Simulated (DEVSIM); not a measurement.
System: Ti/ZrO2/SiO2/p-Si capacitor, at 400 K.

| layer (left to right) | material | thickness (nm) | Na (cm⁻³) |
|---|---|---|---|
| 1 | ZrO2 | 15.0 | - |
| 2 | SiO2 | 0.650 | - |
| 3 | Si | 1300 | 1.9e17 |

Metal gate on the left, work function 4.33 eV. Fixed charge at the semiconductor interface -6.7e11 cm⁻² (in units of +e); no interface traps.

Constants are typed, rounded textbook-type inputs, not results; the design itself was drawn at random and stands for no fabricated device. Values at 300 K; Nc and Nv go as T^1.5, mobilities as T to minus their exponent, the gap by Varshni's rule with the affinity fixed.

```tsv
parameter	ZrO2	SiO2	Si
gap (eV)	5.7	9	1.124
affinity (eV)	2.6	0.9	4.05
permittivity	25	3.9	11.7
Nc (cm⁻³)	-	-	2.86e19
Nv (cm⁻³)	-	-	3.1e19
Varshni α (eV/K)	-	-	0.000473
Varshni β (K)	-	-	636
```

Simulated with DEVSIM: 1D Poisson equation in equilibrium, Boltzmann statistics, complete ionisation; no quantum confinement or tunnelling. Metal contacts follow the ideal Schottky-Mott rule: no Fermi-level pinning, no interface dipoles.

Problem. Tabulate band edges, carrier densities and field at 0.0 V on the gate.

Solution. Energies count from the Fermi level of the right contact; mesh points crowd at the junctions.

```
x (μm)    Ec (eV)  Ev (eV)  n (cm⁻³)  p (cm⁻³)  field (V/cm)
--------  -------  -------  --------  --------  ------------
0.000       1.730   -3.970     < 1e2     < 1e2        120000
0.001282    1.745   -3.955     < 1e2     < 1e2        120000
0.003904    1.776   -3.924     < 1e2     < 1e2        120000
0.008459    1.829   -3.871     < 1e2     < 1e2        120000
0.01311     1.884   -3.816     < 1e2     < 1e2        120000
0.01473     1.903   -3.797     < 1e2     < 1e2        120000
0.01534     3.631   -5.369     < 1e2     < 1e2        750000
0.01655     0.518   -0.579    1.3e13    2.4e12        140000
0.01914     0.554   -0.542    4.6e12    7.0e12        140000
0.02462     0.624   -0.472    6.0e11    5.4e13        120000
0.03732     0.754   -0.343    1.4e10    2.3e15         83000
0.07967     0.900   -0.197     2.0e8    1.6e17          5500
0.1565      0.906   -0.190     1.7e8    1.9e17           ≈ 0
0.3236      0.906   -0.190     1.7e8    1.9e17           ≈ 0
0.8366      0.906   -0.190     1.7e8    1.9e17           ≈ 0
1.096       0.906   -0.190     1.7e8    1.9e17           ≈ 0
1.216       0.906   -0.190     1.7e8    1.9e17           ≈ 0
1.272       0.906   -0.190     1.7e8    1.9e17           ≈ 0
1.301       0.906   -0.190     1.7e8    1.9e17           ≈ 0
1.310       0.906   -0.190     1.7e8    1.9e17           ≈ 0
1.314       0.906   -0.190     1.7e8    1.9e17           ≈ 0
1.316       0.906   -0.190     1.7e8    1.9e17           ≈ 0
```
